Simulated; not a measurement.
# BeSe: pressure series

Take BeSe in the zinc blende structure (space group F-43m, No. 216; a = 5.1776 Å) as the base.

Cell and atoms are relaxed at each pressure.

Method: Kohn–Sham DFT with the PBE functional, run with PAW and 420 eV plane waves, no spin-orbit coupling.

```tsv
change	band gap	electron mass	volume per atom
base	2.67 eV	0.90 mₑ along k, 0.27 mₑ across (at X)	17.35 Å³
pressure −2 GPa	2.73 eV	0.91 mₑ along k, 0.28 mₑ across (at X)	17.84 Å³
pressure −1 GPa	2.70 eV	0.90 mₑ along k, 0.27 mₑ across (at X)	17.59 Å³
pressure 0.9 GPa	2.65 eV	0.89 mₑ along k, 0.27 mₑ across (at X)	17.15 Å³
pressure 2.1 GPa	2.62 eV	0.88 mₑ along k, 0.27 mₑ across (at X)	16.90 Å³
pressure 4.5 GPa	2.56 eV	0.87 mₑ along k, 0.26 mₑ across (at X)	16.44 Å³
pressure 9 GPa	2.45 eV	0.25 mₑ across (at X)	15.72 Å³
pressure 15 GPa	2.32 eV	0.82 mₑ along k, 0.25 mₑ across (at X)	14.94 Å³
pressure 22.5 GPa	2.17 eV	0.80 mₑ along k, 0.24 mₑ across (at X)	14.17 Å³
pressure 30 GPa	[?]	[?]	[?]
```

Q: What belongs in the blanks?

A: 
- pressure 30 GPa, band gap: 2.03 eV
- pressure 30 GPa, electron mass: 0.79 mₑ along k, 0.23 mₑ across (at X)
- pressure 30 GPa, volume per atom: 13.55 Å³

Load acts through the strain it causes; cell and atoms are relaxed under it. Effective masses come from finite differences of ±0.01 Å⁻¹. Along k means along the line from Γ to the band edge. No phonon test of stability was made. No other phases were tried under pressure.
